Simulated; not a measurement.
Consider SrTiO3 in the cubic perovskite structure (space group Pm-3m, No. 221; a = 3.936 Å). Axes: x, y, z lie along the cube axes.

Now apply this change: tensile biaxial strain of 0.79 % in the plane normal to [001], as in epitaxy on a mismatched substrate; the out-of-plane cell vector and the atoms relax.

Levels (PAW, earlier PAW set): PBE (420 eV, scalar-relativistic without spin-orbit coupling); r2SCAN (500 eV, no spin-orbit coupling).

The geometry is relaxed with PBE.

- PBE smallest direct gap: 2.16 eV
- PBE gap character: indirect, A → Γ
- PBE lowest conduction level above the VBM at special points: Γ 1.80 eV; Z 1.96 eV; X 1.97 eV; R 3.59 eV

Problem. What does r2SCAN give at this geometry for the smallest direct gap, gap character and lowest conduction level above the VBM at special points?

Solution. The smallest direct gap grows by 0.39 eV to 2.55 eV; the gap character stays indirect, A → Γ; the lowest conduction level above the VBM at special points goes from Γ 1.80 eV; Z 1.96 eV; X 1.97 eV; R 3.59 eV to Γ 2.17 eV; Z 2.32 eV; X 2.32 eV; R 3.93 eV.

Single points use the geometry relaxed with PBE. No phonon test of stability was made. All final runs are without spin polarisation. Many cubic perovskites are stable only at high temperature; tilts and polar distortions were not tested. k-point labels follow each cell's own Brillouin zone.
